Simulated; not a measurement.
The parent structure is Sn (space group I4_1/amd, No. 141; relaxed with 0.1 eV smearing).

```xyz
2
Lattice="-2.9748 2.9748 1.6068 2.9748 -2.9748 1.6068 2.9748 2.9748 -1.6068" Properties=species:S:1:pos:R:3 pbc="T T T"
Sn     0.0000     2.9748     0.8034
Sn     0.0000     0.0000     0.0000
```

Cartesian axes are those of the cell as printed.

Calculations: unnamed code, PBE, PAW, cutoff 420 eV, scalar-relativistic without spin-orbit coupling, earlier PAW set.

Base values:

| Property | Result |
|---|---|
| Shortest interatomic distance | 308.1 pm |
| Pressure | 0.0 GPa |

One thing is altered: tensile biaxial strain of 1.04 % in the plane normal to [001], as in epitaxy on a mismatched substrate; the out-of-plane cell vector and the atoms relax.

What does the calculation give for the shortest interatomic distance, pressure and out-of-plane strain after the change?

The shortest interatomic distance grows by 2.8 pm (308.1 pm → 310.9 pm); the pressure (mean of the normal stresses, compression positive) goes from zero to -0.5 GPa; the out-of-plane strain is -0.85 %.

A biaxial case was relaxed in a doubled cell and then solved in the primitive one. No phonon test of stability was made.
